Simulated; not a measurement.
## Unnamed-code run on GaN (P6_3mc, 4 atoms in the cell): self-consistent single point

Level of theory: PBEsol, PAW files made with PBE (plane waves; the unnamed code).

Input:

Unnamed-code input:
```yaml
# GaN
crystal:
  lattice:
    - [1.590215, -2.754333, 0.000000]
    - [1.590215, 2.754333, 0.000000]
    - [0.000000, 0.000000, 5.174430]
  atoms:
    - { symbol: Ga, position: [0.666667, 0.333333, 0.500000] }
    - { symbol: Ga, position: [0.333333, 0.666667, 0.000000] }
    - { symbol: N, position: [0.666667, 0.333333, 0.877000] }
    - { symbol: N, position: [0.333333, 0.666667, 0.377000] }
basis:
  ecutwfc: 30.9 Ry
kpoints:
  mp_grid:
    grid: [9, 9, 5]
hamiltonian:
  xc: pbesol
  pseudopotentials:
    paw: { folder: ./paw }
    kind: paw
scf:
  occupations:
    method: fermi_dirac
    width: 0.0015 Ry
output:
  forces: true
  eigenvalues: true
  stress: true
```

Output, abridged:

```
WARN the atoms were moved onto the symmetric positions of the space group found under crystal.symmetry.tolerance 1.0e-5 (fractional …
WARN dft: RAYON_NUM_THREADS=1 ignored (pool sized by the plan → 1); use --threads N
Pseudopotentials: kind: paw
Pseudopotential: Ga, paw, valence charge 13
Pseudopotential: N, paw, valence charge 5
Crystal: 4 atoms, lattice volume = 45.328 Å³
Basis set: ecut = 420.4159175005146 eV, 893 PW (Γ), exchange–correlation on 48×48×72 points (8 copies of the dense FFT grid, shifted against one another)
Bands: 22, of which v1, the nominal top of the filled ones, is band 18 counted from 1 (17 counted from 0)
Symmetry: 12 space group operations
Space group: P63mc (ITA 186), of the structure as read, at distance tolerance 3.6e-5 Å
k-points: 36 of 405 (time reversal used)
PAW frozen core: Ga, regenerated for the run's functional, and the local potential with it
PAW frozen core: N, regenerated for the run's functional, and the local potential with it
Initial density: superposition of atomic densities (chi_scale 0.1, normalization cell, long waves kept (reshape's long-wave potential 0.00 eV rms))
Initial wavefunctions: pseudopotential atomic-orbital guess
Eigensolver: davidson
Functional: x = pbesol(κ = 0.804, μ = 0.12345679012345678), c = pbesol(β = 0.046)
SCF iter   1: F=—  HF=-8246.868879 eV  |F-HF|=—  |Δ(HF+E_count)|=         —  Δρ=1.05e-1  dr2=4.23e0  ethr=3.10e-3  ⟨swp⟩=4.8  Hψ=3242  notcnv=0
all-band conjugate gradients solve this SCF's bands
preconditioner: auto → Resta (q_TF=auto, 2.626 Å⁻¹)
SCF iter   2: F=—  HF=-8245.823185 eV  |F-HF|=—  |Δ(HF+E_count)|=    1.05e0  Δρ=4.58e-2  dr2=5.04e-1  ethr=3.10e-3  ⟨swp⟩=2.1  Hψ=1604  notcnv=0
SCF iter   3: F=—  HF=-8245.721767 eV  |F-HF|=—  |Δ(HF+E_count)|=   1.01e-1  Δρ=1.67e-2  dr2=9.31e-2  ethr=1.40e-3  ⟨swp⟩=2.0  Hψ=943  notcnv=0
SCF iter   4: F=—  HF=-8245.700627 eV  |F-HF|=—  |Δ(HF+E_count)|=   2.11e-2  Δρ=2.88e-3  dr2=4.70e-3  ethr=2.59e-4  ⟨swp⟩=3.0  Hψ=1569  notcnv=0
SCF iter   5: F=—  HF=-8245.699450 eV  |F-HF|=—  |Δ(HF+E_count)|=   1.18e-3  Δρ=2.56e-3  dr2=1.68e-3  ethr=1.31e-5  ⟨swp⟩=2.0  Hψ=1576  notcnv=0
SCF iter   6: F=—  HF=-8245.700010 eV  |F-HF|=—  |Δ(HF+E_count)|=   5.60e-4  Δρ=8.15e-4  dr2=2.14e-4  ethr=4.68e-6  ⟨swp⟩=2.9  Hψ=1459  notcnv=0
SCF iter   7: F=—  HF=-8245.700096 eV  |F-HF|=—  |Δ(HF+E_count)|=   8.56e-5  Δρ=1.56e-4  dr2=1.06e-5  ethr=5.95e-7  ⟨swp⟩=2.1  Hψ=1277  notcnv=0
SCF iter   8: F=—  HF=-8245.700090 eV  |F-HF|=—  |Δ(HF+E_count)|=   6.14e-6  Δρ=1.86e-5  dr2=1.20e-7  ethr=2.95e-8  ⟨swp⟩=2.0  Hψ=1437  notcnv=0
SCF iter   9: F=-8245.700090 eV  HF=-8245.700090 eV  |F-HF|=6.89e-10  |Δ(HF+E_count)|=   1.28e-7  Δρ=2.12e-6  dr2=1.96e-9  ethr=2.78e-10  ⟨swp⟩=4.8  Hψ=3390  notcnv=0
SCF 1 converged in 9 iterations: F = -8245.700090 eV  dr2 = 1.96e-9
SCF converged after 9 iterations
Free energy (F): -8245.700090 eV
Harris-Foulkes:  -8245.700090 eV  (|F-HF|=6.89e-10)
Internal energy: -8245.700090 eV  (E = F + TS)
E sigma→0 (E₀):  -8245.700090 eV
Fermi energy:    10.622649 eV
--- Per-component energies (eV) ---
  E_band       = -11.772274
  E_kinetic    = 481.392885
  E_local      = -2820.630247  (includes V_loc(G=0)·N_el)
  E_nonlocal   = -107.464466
  E_hartree    = 1784.241482
  E_xc         = -242.776767
  E_vxc        = -261.518137  (∫ρ·V_xc dr)
  E_paw        = -4160.446443  (= ΣΔE_a)
  E_vpaw       = -872.037544  (= ΣTr[D̂ρ^β])
  E_aug_tail   = 0.001356  (compensation charges beyond the density's cutoff)
  E_ewald      = -3181.800046
  E_core_change = 1.782156  (= ΣΔE_core)
  E_smearing   = -0.000000  (= −TS)
  E_closure    = 0.000000  (closes the sum)
  Σ components = -8245.700090   (vs F -8245.700090, Δ=0.00e0)
--- Forces (eV/Å), atoms counted from 1 ---
  atom   1  Ga     0.00000000     0.00000000     0.00956748
  atom   2  Ga     0.00000000     0.00000000     0.00956748
  atom   3  N     -0.00000000    -0.00000000    -0.00956452
  atom   4  N     -0.00000000     0.00000000    -0.00956452
  max |Σ_I F_I| component: 5.92e-6 eV/Å
--- Stress (GPa, compression-positive) ---
        0.577212       0.000000       0.000000
        0.000000       0.577212       0.000000
        0.000000       0.000000       0.905660
  P = ⅓ Tr σ = 0.6867 GPa (6.867 kbar)
  The stress holds the Pulay correction. Without it, at fixed plane waves, as pw.x and ABINIT print it: P = 0.3872 GPa
--- Band table (eV; the first three rows and the last of 36) ---
  k-point 0: bands = ["-6.3765", "-5.4291", "-3.8185", "-3.8038", "-3.8038", "-3.7415", "-3.7415", "-3.5453", "-3.5453", "-3.4440", "-3.4440", "-2.1714", "2.4980", "8.6059", "8.6059", "9.6274", "9.6609", "9.6609", "11.5679", "13.8722", "18.8062", "19.4952"]
  k-point 1: bands = ["-6.2579", "-5.4764", "-3.8017", "-3.8017", "-3.7856", "-3.7510", "-3.7510", "-3.5320", "-3.5320", "-3.4504", "-3.4504", "-2.5714", "3.2258", "8.5425", "8.7018", "8.7018", "9.5558", "9.5558", "12.4594", "13.9501", "18.5354", "19.4761"]
  k-point 2: bands = ["-5.9604", "-5.6510", "-3.7919", "-3.7919", "-3.7723", "-3.7723", "-3.6332", "-3.5014", "-3.5014", "-3.4704", "-3.4704", "-3.2271", "4.8489", "6.7363", "8.9582", "8.9582", "9.2844", "9.2844", "13.5637", "14.0196", "18.0850", "18.3166"]
  k-point 35: bands = ["-5.2566", "-5.2566", "-3.7099", "-3.6772", "-3.6772", "-3.6238", "-3.5224", "-3.5220", "-3.5024", "-3.5024", "-1.7205", "-1.7205", "3.4747", "3.4747", "5.0033", "5.7771", "8.0286", "8.0286", "16.1934", "16.1934", "16.3226", "17.3397"]
```

The run converged in 9 iterations.

The starting cell has typed, rounded lattice constants, without a prior relaxation at this level. Its lattice was rescaled by up to half a per cent. The unnamed code's pressure includes its estimate of the finite-basis (Pulay) stress.
